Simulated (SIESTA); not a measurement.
Sensitivity of a calculation on SiO2 (P4_12_12, 12 atoms in the cell) to its settings

```xyz
12
Lattice="4.9183 0.0000 0.0000 0.0000 4.9183 0.0000 0.0000 0.0000 6.8306" Properties=species:S:1:pos:R:3 pbc="T T T"
Si     3.4362     3.4362     3.4153
Si     3.9412     0.9771     5.1230
Si     1.4821     1.4821     0.0000
Si     0.9771     3.9412     1.7077
O      4.3948     3.7447     2.1865
O      3.6327     1.9357     3.8942
O      0.5235     1.1735     5.6019
O      1.2856     2.9826     0.4789
O      1.9357     3.6327     2.9364
O      1.1735     0.5235     1.2288
O      2.9826     1.2856     6.3517
O      3.7447     4.3948     4.6441
```

Base run A: GGA PBE, numerical atomic orbitals TZP, PseudoDojo PBE standard norm-conserving potentials (rewritten from UPF to PSML) run with SIESTA, self-consistent single point.

Its settings: XC.functional = GGA; XC.authors = PBE; potentials = PseudoDojo PBE standard; PAO.BasisSize = TZP; PAO.EnergyShift = 0.01 Ry; MeshCutoff = 300 Ry; kgrid.MonkhorstPack = 5 5 4; OccupationFunction = FD; ElectronicTemperature = 10 K; MaxSCFIterations = 150; SCF.Mixer.Method = Pulay; SCF.Mixer.Weight = 0.2; SCF.Mixer.History = 6; SCF.DM.Tolerance = 1.0E-04.

The starting cell comes from a database of computed structures (which also holds hypothetical and non-ambient phases and stackings), without a prior relaxation at this level. Its lattice was rescaled by a random factor within 2.5 % of one. Values carry the incompleteness of an atom-centred basis. In the base run, with a pressure of about 15 GPa the cell is away from its equilibrium volume at this level. In the base run, forces exceed 1 eV/Å.

ΔF is the free energy per atom less that of run A. A dash stands where there is no value to compare (another energy zero or no entropy term, no result, no spin, no clean gap, or a mesh too coarse for one). Total energies depend on the potentials, the functional and any Hubbard or dispersion term, so they are compared only between runs that share all of them.

Run A gave: pressure (GPa) 14.66; largest force (eV/Å) 1.007; gap on the mesh (eV) 7.100; k-points 53; valence electrons 64.

Runs:
- B: kgrid.MonkhorstPack: 5 5 4 → 3 3 2 shifted by 0.5 0.5 0.5
- C: 2 x 1 x 1 supercell, mesh divided and rounded up; kgrid.MonkhorstPack: 5 5 4 → 3 5 4
- D: MeshCutoff: 300 Ry → 270 Ry
- E: SCF.DM.Tolerance: 1.0E-04 → default; SCF.DM.Converge: default → false; SCF.H.Converge: default → false; SCF.FreeE.Converge: default → true; SCF.FreeE.Tolerance: default → 1.0E-03 eV
- F: XC.authors: PBE → revPBE [GGA revPBE]
- G: XC.functional: GGA → VDW; XC.authors: PBE → DRSLL [VDW DRSLL]
- H: kgrid.MonkhorstPack: 5 5 4 → 9 9 7
- I: MaxSCFIterations: 150 → 300; SCF.Mixer.Weight: 0.2 → 0.3
- J: MaxSCFIterations: 150 → 300; SCF.Mixer.Weight: 0.2 → 0.1; SCF.Mix: default → Hamiltonian

Q: What does run G change against A?

A: The pressure goes from 14.66 to 15.78 GPa, the largest force goes from 1.007 to 1.139 eV/Å and the gap on the mesh goes from 7.100 to 7.157 eV.

Q: What does run B change against A?

A: The free energy stays essentially unchanged (within 1 meV/atom), the pressure moves little (14.66 to 14.67 GPa), the largest force hardly changes (1.007 to 1.006 eV/Å) and the gap on the mesh goes from 7.100 to 7.621 eV.

```json
[
 {"run": "A", "ΔF (meV/atom)": "0.00", "pressure (GPa)": "14.66", "largest force (eV/Å)": "1.007", "gap on the mesh (eV)": "7.100", "k-points": "53", "valence electrons": "64"},
 {"run": "B", "ΔF (meV/atom)": "0.16", "pressure (GPa)": "14.67", "largest force (eV/Å)": "1.006", "gap on the mesh (eV)": "7.621", "k-points": "9", "valence electrons": "64"},
 {"run": "C", "ΔF (meV/atom)": "0.00", "pressure (GPa)": "14.66", "largest force (eV/Å)": "1.007", "gap on the mesh (eV)": "7.100", "k-points": "32", "valence electrons": "128"},
 {"run": "D", "ΔF (meV/atom)": "0.40", "pressure (GPa)": "14.66", "largest force (eV/Å)": "1.007", "gap on the mesh (eV)": "7.100", "k-points": "53", "valence electrons": "64"},
 {"run": "E", "ΔF (meV/atom)": "0.00", "pressure (GPa)": "14.66", "largest force (eV/Å)": "1.007", "gap on the mesh (eV)": "7.100", "k-points": "53", "valence electrons": "64"},
 {"run": "F", "ΔF (meV/atom)": "–", "pressure (GPa)": "15.61", "largest force (eV/Å)": "1.021", "gap on the mesh (eV)": "7.282", "k-points": "53", "valence electrons": "64"},
 {"run": "G", "ΔF (meV/atom)": "–", "pressure (GPa)": "15.78", "largest force (eV/Å)": "1.139", "gap on the mesh (eV)": "7.157", "k-points": "53", "valence electrons": "64"},
 {"run": "H", "ΔF (meV/atom)": "0.00", "pressure (GPa)": "14.66", "largest force (eV/Å)": "1.007", "gap on the mesh (eV)": "7.100", "k-points": "284", "valence electrons": "64"},
 {"run": "I", "ΔF (meV/atom)": "0.00", "pressure (GPa)": "14.66", "largest force (eV/Å)": "1.007", "gap on the mesh (eV)": "7.100", "k-points": "53", "valence electrons": "64"},
 {"run": "J", "ΔF (meV/atom)": "0.00", "pressure (GPa)": "14.66", "largest force (eV/Å)": "1.007", "gap on the mesh (eV)": "7.100", "k-points": "53", "valence electrons": "64"}
]
```
